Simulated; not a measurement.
BeS, response to strain

Base system: BeS in the zinc blende structure (space group F-43m, No. 216; a = 4.838 Å).

Strains are applied to the cell and any free atomic positions relax.

Level of theory: PBEsol/PAW, spin-orbit coupling left out.

Notes on the quantities. energy relative to the base: free energy F.

| variant | band gap | energy relative to the base | electron mass | smallest direct gap |
|---|---|---|---|---|
| base | 2.91 eV | 0 meV/atom | 0.80 mₑ along k, 0.28 mₑ across (at X) | 5.54 eV |
| isotropic strain −3.00 % | 2.68 eV | +38 meV/atom | 0.77 mₑ along k, 0.27 mₑ across (at X) | 5.51 eV |
| isotropic strain −2.50 % | 2.72 eV | +26 meV/atom | 0.78 mₑ along k, 0.27 mₑ across (at X) | 5.53 eV |
| isotropic strain −2.00 % | 2.76 eV | +16 meV/atom | 0.78 mₑ along k, 0.27 mₑ across (at X) | 5.54 eV |
| isotropic strain −1.00 % | 2.84 eV | +4.0 meV/atom | 0.79 mₑ along k, 0.28 mₑ across (at X) | 5.55 eV |
| isotropic strain −0.50 % | (withheld) | +1.0 meV/atom | 0.79 mₑ along k, 0.28 mₑ across (at X) | 5.55 eV |
| isotropic strain +0.50 % | (withheld) | +1.0 meV/atom | not resolved (numerical noise in the curvature; at X) | 5.52 eV |
| isotropic strain +1.00 % | 2.97 eV | (withheld) | 0.81 mₑ along k, 0.28 mₑ across (at X) | 5.48 eV |
| isotropic strain +2.50 % | 3.06 eV | +23 meV/atom | 0.82 mₑ along k, 0.29 mₑ across (at X) | 5.16 eV |
| isotropic strain +3.00 % | (withheld) | +32 meV/atom | 0.83 mₑ along k, 0.29 mₑ across (at X) | 5.05 eV |

Task: Some entries are withheld; estimate them.

Result: 
- isotropic strain −0.50 %, band gap: 2.87 eV
- isotropic strain +0.50 %, band gap: 2.94 eV
- isotropic strain +1.00 %, energy relative to the base: +3.8 meV/atom
- isotropic strain +3.00 %, band gap: 3.09 eV

Masses are band curvatures over ±0.01 Å⁻¹ around the edge. Along k means along the line from Γ to the band edge. Whether these cells are dynamically stable was not tested.
